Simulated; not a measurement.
Consider Ta₂O₅ (space group Pmmm, No. 47; a = 3.6700 Å, b = 3.8590 Å, c = 6.4332 Å; a cell from a computed database, its experimental status unchecked).

Levels (PAW): PBEsol (420 eV, without spin-orbit coupling); r2SCAN (500 eV, without spin-orbit coupling).

The geometry is relaxed with PBEsol.

| Quantity | Value |
|---|---|
| PBEsol width of the top valence band | 1.55 eV |
| PBEsol lowest conduction level above the VBM at special points | X 0.32 eV; U 0.37 eV; Γ 0.43 eV; S 0.53 eV |
| PBEsol gap character | indirect, from a point on the S–R line (two-thirds of the way to R) to X |

With r2SCAN at the same geometry, the width of the top valence band stays essentially unchanged (1.55 eV with PBEsol, 1.54 eV with r2SCAN); the lowest conduction level above the VBM at special points changes from X 0.32 eV; U 0.37 eV; Γ 0.43 eV; S 0.53 eV to X 0.64 eV; U 0.69 eV; Γ 0.83 eV; S 0.92 eV; the gap stays indirect with the conduction band minimum at X, while the valence band maximum moves along the S–R line to R. The top valence band is nearly flat along this line, so that shift means little.

Single points use the geometry relaxed with PBEsol. Spin-orbit coupling, missing from the scalar runs, can matter with Ta. No phonon test of stability was made. Ordinary Ta₂O₅ is a wide-gap insulator, so the small gaps here belong to this idealised high-symmetry cell and shouldn't be taken for those of the real oxide.
